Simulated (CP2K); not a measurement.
Worked example: self-consistent single point of Bi2WO8 (P1, 11 atoms in the cell) in CP2K.

Method of the run: CP2K with PBEsol-D3(BJ), GPW, DZVP-MOLOPT-SR-GTH basis, GTH-PBE potentials (GTH_POTENTIALS).

```xyz
11
Lattice="5.4538 0.0000 0.0000 -0.7472 5.6743 0.0000 -1.3455 -2.3824 5.1217" Properties=species:S:1:pos:R:3 pbc="T T T"
Bi     2.0987     5.3510     0.1165
Bi     2.9080     3.1786     2.5767
W      0.0045     0.8286     2.5031
O     -0.0422    -0.4472     3.7147
O     -0.7366     2.4355     3.6086
O      1.1830     0.7160     1.0673
O      1.4164     3.6090     1.1203
O      1.5654     1.6649     3.5012
O      2.7428    -1.3824     4.1429
O      3.8462     4.7695     1.3964
O      3.7580     1.3920     1.6562
```

Reference input (self-consistent single point, DFT PBEsol, GPW, DZVP-MOLOPT-SR-GTH basis, GTH-PBE potentials (GTH_POTENTIALS)): CUTOFF = 500 Ry; REL_CUTOFF = 40 Ry; SMEAR/METHOD = GAUSSIAN; SIGMA = 0.01 eV; KPOINTS/SCHEME = MONKHORST-PACK 3 3 3; XC_FUNCTIONAL = PBE:PBESOL; Bi/BASIS_SET = DZVP-MOLOPT-SR-GTH-q5; Bi/POTENTIAL = GTH-PBE-q5; W/BASIS_SET = DZVP-MOLOPT-SR-GTH-q14; W/POTENTIAL = GTH-PBE-q14; O/BASIS_SET = DZVP-MOLOPT-SR-GTH-q6; O/POTENTIAL = GTH-PBE-q6. This run's input differs from it in these lines:

```diff
@@ -47,2 +47,11 @@
       &END XC_FUNCTIONAL
+      &VDW_POTENTIAL
+        DISPERSION_FUNCTIONAL PAIR_POTENTIAL
+        &PAIR_POTENTIAL
+          TYPE DFTD3(BJ)
+          PARAMETER_FILE_NAME dftd3.dat
+          REFERENCE_FUNCTIONAL PBEsol
+          R_CUTOFF 15
+        &END PAIR_POTENTIAL
+      &END VDW_POTENTIAL
     &END XC
```

Output (repeated stretches shortened):

```
 SCF WAVEFUNCTION OPTIMIZATION

  Step     Update method      Time    Convergence         Total energy    Change
     1 NoMix/Diag. 0.40E+00      -     1.79252621      -207.2633090492 -2.07E+02
     2 Broy./Diag. 0.40E+00      -     0.67263503      -200.0850536128  7.18E+00
     3 Broy./Diag. 0.40E+00      -     0.42763408      -210.2059339695 -1.01E+01
     4 Broy./Diag. 0.40E+00      -     0.16078554      -207.8539036008  2.35E+00
     5 Broy./Diag. 0.40E+00      -     0.04766227      -207.3259601127  5.28E-01
     6 Broy./Diag. 0.40E+00      -     0.04047629      -207.1359982762  1.90E-01
   [... 13 lines left out ...]
    20 Broy./Diag. 0.40E+00      -     0.00000027      -206.9707706011 -9.05E-07
    21 Broy./Diag. 0.40E+00      -     0.00000021      -206.9707705803  2.09E-08
    22 Broy./Diag. 0.40E+00      -     0.00000018      -206.9707696175  9.63E-07
    23 Broy./Diag. 0.40E+00      -     0.00000007      -206.9707692635  3.54E-07
  *** SCF run converged in    23 steps ***

  Overlap energy of the core charge distribution:               0.00000061979650
  Self energy of the core charge distribution:               -457.91323724552387
  Core Hamiltonian energy:                                    119.99601268818985
  Hartree energy:                                             168.70864100834399
  Exchange-correlation energy:                                -37.69720106946377
  Dispersion energy:                                           -0.06498526482888
  Smearing free energy correction:                             -0.00000000000000
  Fermi energy:                                                 0.11800715479006

  Total energy:                                              -206.97076926348620
   [... lines left out ...]

 STRESS| Analytical stress tensor [bar]
 STRESS|                        x                   y                   z
 STRESS|      x       -4.60168175793E+04  -9.69944879018E+02  -1.30806425313E+03
 STRESS|      y       -9.69944879018E+02  -4.41971005215E+04   6.61652668752E+03
 STRESS|      z       -1.30806425313E+03   6.61652668752E+03  -5.64677431439E+04
 STRESS| 1/3 Trace                                            -4.88938870816E+04
```

The run converged in 23 iterations. Against the reference run the pressure goes from -3.06 to -4.89 GPa, the largest force moves little (2.117 to 2.126 eV/Å) and the gap on the mesh stays at 0.160 eV.

The starting cell comes from a database of computed structures (which also holds hypothetical and non-ambient phases and stackings), without a prior relaxation at this level. Spin-orbit coupling is off. Spin polarisation is off. Values carry the incompleteness of an atom-centred basis. The potentials were made for another functional than the one used. With a pressure of about -5 GPa the cell is away from its equilibrium volume at this level. Forces in this geometry exceed 1 eV/Å.

Cost on one core of a shared machine: roughly 50 s.
